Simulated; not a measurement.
Base system: PbO (space group P4/nmm, No. 129; layered, stacked along the Cartesian z axis).

```xyz
4
Lattice="4.0343 0.0000 0.0000 0.0000 4.0343 0.0000 0.0000 0.0000 4.9948" Properties=species:S:1:pos:R:3 pbc="T T T"
Pb     2.0172     0.0000     1.1872
Pb     0.0000     2.0172     3.8076
O      2.0172     2.0172     0.0000
O      0.0000     0.0000     0.0000
```

Cartesian axes are those of the cell as printed.

Computed with PBE-D3(BJ) (PAW; 420 eV plane waves; no spin-orbit coupling).

Modification: every lattice vector is shortened by 2.52 %, atoms relaxed at fixed cell.

Q: Predict the stress tensor and what it implies for the stiffness.

A: Stress of the strained cell less that of the base (GPa, compression positive):
```
   4.41    0.00    0.00
   0.00    4.41    0.00
   0.00    0.00    1.80
```

Then B = −ΔP/(ΔV/V₀) with ΔV/V₀ = -0.0737 gives secant stiffness values (nonlinear terms included at this strain): B (at held cell shape, above the free-shape value) ≈ 48 GPa.

As a check, the harmonic strain energy −½ V₀ Δσ:ε is 17 meV/atom; the computed energy rise is 15 meV/atom.

Stability against distortions was not tested. The program warned that a D3 coordination switch lies within reach, so dispersion energies are less smooth here.
